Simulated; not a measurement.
Checking a run of the unnamed code on BaMg₆V (P1, 8 atoms in the cell). The aim is a self-consistent single point with DFT, PBEsol, plane waves, PAW files made with PBE.

Cell that was meant: a = 5.2832 Å, b = 6.7542 Å, c = 6.7542 Å, α = 60.18°, β = 90.00°, γ = 90.00°.

Part of the input:

Unnamed-code input:
```yaml
    - { symbol: Mg, position: [-0.00467200, 0.15714700, 0.15534800] }
    - { symbol: V, position: [0.50110200, 0.83258500, 0.84127200], spin: 2.0 }
basis:
  ecutwfc: 170.0
kpoints:
  mp_grid:
    grid: [3, 3, 3]
```

Log, with long lists cut:

```
   [... lines left out ...]
PAW frozen core: V, regenerated for the run's functional, and the local potential with it
Initial density: superposition of atomic densities (chi_scale 0.1, normalization cell, long waves kept (reshape's long-wave potential 0.00 eV rms))
Starting moments: Σ|m| = 2 μB on 1 of 8 sites
Initial wavefunctions: pseudopotential atomic-orbital guess
Eigensolver: davidson
Functional: x = pbesol(κ = 0.804, μ = 0.12345679012345678), c = pbesol(β = 0.046)
SCF iter   1: F=—  HF=-20167.685634 eV  |F-HF|=—  |Δ(HF+E_count)|=         —  Δρ=5.84e-2 (↑5.84e-2 ↓3.81e-2)  dr2=1.73e1  dr2_m=4.48e-1  M=1.870 μB ∫|m|=2.039 μB  β_m=0.30  ethr=3.10e-3  ⟨swp⟩=8.8  Hψ=5834  notcnv=0
Mixer restart at iter 1: flushing history
all-band conjugate gradients solve this SCF's bands
preconditioner: auto → Kerker (q_TF=auto, 2.339 Å⁻¹)
   [... lines left out ...]
SCF iter  11: F=—  HF=-20159.017434 eV  |F-HF|=—  |Δ(HF+E_count)|=   1.91e-7  Δρ=2.42e-6 (↑2.42e-6 ↓1.16e-6)  dr2=4.97e-8  dr2_m=1.85e-9  M=3.664 μB ∫|m|=4.134 μB  β_m=0.98  ethr=2.14e-9  ⟨swp⟩=2.0  Hψ=1738  notcnv=0
SCF iter  12: F=-20159.017434 eV  HF=-20159.017434 eV  |F-HF|=4.19e-8  |Δ(HF+E_count)|=   5.73e-9  Δρ=2.72e-6 (↑2.72e-6 ↓5.43e-7)  dr2=4.79e-8  dr2_m=2.75e-9  M=3.664 μB ∫|m|=4.133 μB  ethr=5.98e-11  ⟨swp⟩=4.1  Hψ=4955  notcnv=0
SCF 1 converged in 12 iterations: F = -20159.017434 eV  dr2 = 4.79e-8
Magnetization: 3.6638 μB (43.3319 up, 39.6681 down)
Absolute magnetization: 4.1336 μB (∫|ρ↑−ρ↓|, with the PAW one-centre terms)
Spin contamination: 0.4360 ħ² per cell (⟨S²⟩ above its minimum at these occupations)
Per-site moments (μB) at R_I (Å): [(0.03574776782935789, 1.3734602220818897), (-0.025043888098315488, 1.3273663342944908), (-0.024020115809539083, 1.327255883357007), (0.004436642384104693, 1.2457231796366586), (0.00748100258415442, [...]
Free energy (F): -20159.017434 eV
Internal energy: -20158.673317 eV  (E = F + TS)
E sigma→0 (E₀):  -20158.845375 eV
Entropy (-TS):   -0.344117 eV (-43.015 meV/atom)
Fermi energy:    6.320185 eV
--- Forces (eV/Å), atoms counted from 1 ---
   [... lines left out ...]
  atom   8  V      0.02204894     0.07940544     0.09239122
--- Stress (GPa, compression-positive) ---
        0.450809      -0.033201      -0.283059
       -0.033201      -1.482007       0.010053
       -0.283059       0.010053      -2.928928
  P = ⅓ Tr σ = -1.3200 GPa (-13.200 kbar)
  The stress holds the Pulay correction. Without it, at fixed plane waves, as pw.x and ABINIT print it: P = -194.3332 GPa
```

Q: Is this run sound? If not, what is wrong?

A: The run is not sound. The fault is a basis or grid far too coarse for these potentials. Far below the cutoff that the potentials were made for, the basis cannot represent the orbitals near the nuclei, and energies, forces and above all the stress go wrong. To fix it, restore the cutoff that the potentials need and check convergence. The run converged in 12 iterations without an error; against the sound input the free energy rises by 7.36 eV/atom, the pressure goes from -1.14 to -1.32 GPa, the largest force goes from 0.171 to 0.253 eV/Å and the size of the net moment moves little (0.45 to 0.46 μB/atom). At a fixed set of plane waves, without the program's Pulay estimate, the pressure is -194.33 GPa against -1.15 GPa.

An input that runs soundly differs in these lines (not the only fix; some lines may just follow from the change or write a value another way):
```diff
-  ecutwfc: 170.0
+  ecutwfc: 420.0
```

With that input, the run converged in 13 iterations: free energy E − TS (on the zero of these files) -20217.8730 eV; Fermi level (on the code's own zero) 6.34 eV; pressure -1.14 GPa; largest force (vector length) 0.171 eV/Å; size of the cell's spin moment 3.61 μB (DFT, PBEsol, plane waves, PAW files made with PBE).

On the sound input: the starting cell comes from a database of computed structures (which also holds hypothetical and non-ambient phases and stackings), without a prior relaxation at this level. Its atoms were displaced at random from the sites of space group no. 38. With one magnetic atom in the cell only a parallel order is possible. The unnamed code's pressure includes its estimate of the finite-basis (Pulay) stress. Without a gap this mesh is coarse (it stands for a supercell whose shortest vector is 16 Å).
